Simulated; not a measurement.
Base system: PbF2 in the fluorite structure (space group Fm-3m, No. 225; a = 6.001 Å).

(Cell as relaxed with PBE.)

Levels (PAW): PBE (420 eV, no SOC); r2SCAN (500 eV, spin-orbit coupling left out).

Each level relaxes its own structure.

```csv
base,PBE,r2SCAN
volume per atom,18.01 Å³,17.30 Å³
lattice parameter a,6.001 Å,5.921 Å
band gap,4.42 eV,4.93 eV
```

Perturbation: a negative pressure, −2 GPa.

| quantity | PBE | r2SCAN |
|---|---|---|
| volume per atom | 18.60 Å³ | … |
| gap character | indirect, L → X | … |
| shift of the gap caused by the change | -0.02 eV | … |

### Question
What does r2SCAN give?

### Answer

- volume per atom, r2SCAN: 17.79 Å³
- gap character, r2SCAN: indirect, W → X
- shift of the gap caused by the change, r2SCAN: +0.01 eV

PBE's volume per atom lies 0.81 Å³ above r2SCAN's (4.6 %); they disagree on the gap character; PBE's shift of the gap caused by the change lies 0.023 eV below r2SCAN's. Neither level is exact; r2SCAN is the comparison here, not a measurement.

With Pb present, leaving out spin-orbit coupling can change the band edges. Load acts through the strain it causes; cell and atoms are relaxed under it. No phonon test of stability was made.
